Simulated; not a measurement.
**Computed paths: interstitial H in Al2ZnSe4 (I-4), charge state +1**

Defect: interstitial H in Al2ZnSe4 (I-4), charge state +1. All values below come from PBE, PAW (plane waves to 420 eV).

Cell of 56 host sites held at the relaxed PBE lattice; the Γ point alone; Fermi-Dirac width 0.01 eV, spin-restricted; finite-size errors left in. Energies are static. The charge state is imposed; whether it is stable for some Fermi level was not computed. Sites that were not tried may lie lower.

Barriers: single points on a 2×2×2 k-point mesh shifted by half a step at the bands' geometries.

| Route | Start site over the lowest site run (eV) | Hop (Å) | Forward barrier (eV) | Backward barrier (eV) | Neighbours at the start | Neighbours at the saddle | Saddle order | Forward, on the band's own sampling (eV) |
|---|---|---|---|---|---|---|---|---|
| H moves alone to another site | 0.00 | 1.91 | 0.27 | 0.27 | Se at 1.49 Å | Se at 1.76, Se at 1.86 Å | not checked | 0.28 |
| H moves alone to another site | 0.00 | 2.00 | 0.36 | 0.36 | Se at 1.49 Å | 2 Se at 1.82 Å | not checked, on a symmetry element | 0.35 |
| several atoms move together, H the farthest | 0.00 | 2.76 | 0.67 | 0.34 | Se at 1.49 Å | Se at 1.48 Å | not checked | 0.63 |

Paths come from CI-NEB runs. Of the routes that converged and passed our checks, the lowest saddle point lies 0.27 eV above the lowest of the sites run (H moves alone to another site); other sites, such as split forms, and other routes may lie lower. A band can be held on a symmetry element, so unchecked saddle points there may be too high.
